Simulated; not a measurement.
Start from Li2O in the anti-CdI2 type structure (space group P-3m1, No. 164; a = 3.053 Å, c = 3.460 Å).

Method: PBE-D3(BJ)/PAW, no spin-orbit coupling.

For the base:

* **Electron mass**: 0.25, 0.90, 0.90 mₑ
* **Density**: 1.78 g/cm³

Perturbation: a hydrostatic pressure of 75 GPa.

**Question.** How does this affect the electron mass and density?

**Answer.** The electron mass (principal values) becomes 0.36, 0.57, 0.88 mₑ (base: 0.25, 0.90, 0.90 mₑ), as the conduction-band minimum moves from Γ to L, so the two sets describe different valleys; the density rises by 1.52 g/cm³ (1.78 g/cm³ → 3.30 g/cm³).

Effective masses come from finite differences of ±0.01 Å⁻¹. Relaxations can't break the symmetry they start with, and stability was not tested. The cell may lie outside the range where this phase exists. Li2O in this structure type is a model phase that may not exist.
